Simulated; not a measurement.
**A computed series for Ge2Sb2Te5: response to strain**

Consider Ge2Sb2Te5 in the Petrov stacking (space group P-3m1, No. 164; a = 4.234 Å, c = 17.436 Å). Its layers run Te–Sb–Te–Ge–Te–Te–Ge–Te–Sb along c, with Ge next to the Te–Te gap; this is not the lower-energy Kooi–De Hosson order, which swaps Ge and Sb. Axes: x lies along a and z along c of the hexagonal cell.

Strains are applied to the cell and any free atomic positions relax; under biaxial strain the out-of-plane vector relaxes too.

Calculations: PBE-D3(BJ) (plane waves to 420 eV, PAW, no spin-orbit coupling), earlier PAW set.

Notes on the quantities. pressure: mean of the normal stresses, compression positive.

| change | volume per atom | pressure |
|---|---|---|
| base | 30.08 Å³ | 0.0 GPa |
| biaxial strain −1.66 %, plane normal [001], relaxed out of plane | 29.75 Å³ | 0.7 GPa |
| biaxial strain −1.15 %, plane normal [001], relaxed out of plane | 29.85 Å³ | 0.5 GPa |
| biaxial strain −0.76 %, plane normal [001], relaxed out of plane | 29.92 Å³ | 0.4 GPa |
| uniaxial strain ε_zz = −2.81 % | 29.24 Å³ | 1.1 GPa |

No phonon test of stability was made. The final runs are not spin-polarised. The D3 term's C6 switches between coordination references near this geometry, which can add small steps to energies.

The program is an electronic-structure code.
